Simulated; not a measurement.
Start from ZnS in the wurtzite structure (space group P6_3mc, No. 186; a = 3.845 Å, c = 6.306 Å). Axes: x lies along a and z along c of the hexagonal cell.

The values are results of PBE, without spin-orbit coupling, earlier PAW set, not measurements.

Strains are applied to the cell and any free atomic positions relax; under biaxial strain the out-of-plane vector relaxes too.

One change was made to it. Results:

The valence-band top at Γ (three highest levels, from the VBM) changes from 0.00, 0.00, -0.07 eV to 0.00, 0.00, -0.06 eV; the electron mass (principal values) goes from 0.16, 0.18, 0.18 mₑ (at Γ) to 0.14, 0.16, 0.16 mₑ (at Γ); the width of the top valence band falls by 0.245 eV, from 2.03 eV to 1.79 eV; the gap character remains direct at Γ.

Problem. What was done to the base?
A) uniaxial strain ε_zz = +3.20 %
B) biaxial strain −1.34 %, plane normal [001], relaxed out of plane
C) isotropic strain +2.93 %

Solution. C, isotropic strain +2.93 %. For comparison, the valence-band top at Γ in the other runs: uniaxial strain ε_zz = +3.20 % gives 0.00, 0.00, -0.22 eV; biaxial strain −1.34 %, plane normal [001], relaxed out of plane gives 0.00, 0.00, -0.19 eV.

Masses are band curvatures over ±0.01 Å⁻¹ around the edge. No phonon test of stability was made.
